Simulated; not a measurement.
The complex W vacancy + Au on the W site in bcc W (the W site; W 2.76 Å away) and its isolated parts, neutral cells.

Calculation: PBE, PAW (plane waves to 420 eV). Details: 54-site cell; 4×4×4 shifted k-points; no spin–orbit coupling; energies good to tenths of an eV; the relaxation kept the symmetry of the starting site.

| defect | charge | E_f, elements as references (eV) |
|---|---|---|
| W vacancy | 0 | 3.11 |
| Au on the W site | 0 | 1.82 |
| W vacancy + Au on the W site | 0 | 4.23 |

Binding energy, the parts less the complex: 3.11 + 1.82 − (4.23) = 0.70 eV, bound.
